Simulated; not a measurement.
Cost against accuracy: kpoints.mp_grid.grid for TiO₂ (P1, 6 atoms in the cell)

```
CELL_PARAMETERS angstrom
      4.59984     0.00000     0.00000
      0.00000     4.59984     0.00000
      0.00000     0.00000     2.95921
ATOMIC_POSITIONS crystal
  Ti 0.49504 0.50218 0.99737
  Ti 0.00568 0.00213 0.49290
  O  0.69168 0.69786 0.50280
  O  0.29800 0.30282 0.50663
  O  0.81142 0.19423 0.00721
  O  0.19818 0.80078 0.99308
```

Computed with HSE06, PAW files made with PBE (plane waves).

Base settings: basis.ecutwfc = 30.9 Ry; kpoints.mp_grid.grid = 3 3 5; hamiltonian.xc = hse06; hamiltonian.pseudopotentials = {kind: paw} (the program's default PAW files); scf.occupations.method = fixed.

Misses are taken against the tightest run, 4 4 5, which need not be fully converged itself. The energy is the free energy per atom.

Core times come from one kind of shared machine and are given to one figure; runs under 30 s give none.

The starting cell comes from a database of computed structures (which also holds hypothetical and non-ambient phases and stackings), without a prior relaxation at this level. Its atoms were displaced at random from the sites of space group no. 136. In the base run, with a pressure of about -3 GPa the cell is away from its equilibrium volume at this level.

The runs (kpoints.mp_grid.grid): 2 2 4 | 3 3 4 | 3 3 5 | 4 4 5.

Which is the coarsest setting among those run that, with all tighter ones, holds the energy within 2 meV/atom of the reference, and what does it save?

3 3 4, off by 1.4 meV/atom; it needs about 0.4 of the reference's time.

Which is the coarsest setting among those run that, with all tighter ones, holds the energy within 1 meV/atom of the reference, and what does it save?

3 3 5, off by 0.20 meV/atom; its saving against the reference is no more than about a factor of 2 in time.

What does the step from 2 2 4 to 3 3 5 buy?

It takes the miss in the energy from 7.4 to 0.20 meV/atom, for roughly 2 times the time.

```tsv
kpoints.mp_grid.grid	energy less reference (meV/atom)	largest difference in the force on any atom (eV/Å)	core time / reference (rough)
2 2 4	7.35	0.042	0.2
3 3 4	1.42	0.009	0.4
3 3 5	0.20	0.003	0.6
4 4 5	0.00	0.000	1
```

Keys are those of the program.
